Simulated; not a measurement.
A calculation on MoPt₂ (Immm, No. 71) returned equilibrium volume per atom 15.39 Å³/atom, formation enthalpy -0.374 eV/atom.

### Question
Which level of theory produced these numbers?
A. PBE
B. r²SCAN-D4
C. PBEsol-D3(BJ)
D. PBE-D4

### Answer
A, PBE

The others give: PBE-D4 15.00 Å³/atom, -0.395 eV/atom; PBEsol-D3(BJ) 14.48 Å³/atom, -0.413 eV/atom; r²SCAN-D4 15.00 Å³/atom, -0.395 eV/atom.

Unless a cell is named, each level is at its own relaxed cell (PBE 15.39, PBE-D4 15.00, PBEsol-D3(BJ) 14.48, r²SCAN-D4 15.00 Å³/atom).

The crystal itself was run without spin with PBE-D4, PBEsol-D3(BJ), r²SCAN-D4, PBE; a magnetic state was not tried in these runs.

Caveats: the relaxation could not lower the start's symmetry, so the cell can be a saddle point above a distorted one (PBE-D4, PBEsol-D3(BJ), r²SCAN-D4, PBE). The program's density-functional and Hartree–Fock values are scalar-relativistic unless marked +SOC, with PAW data made under PBE.
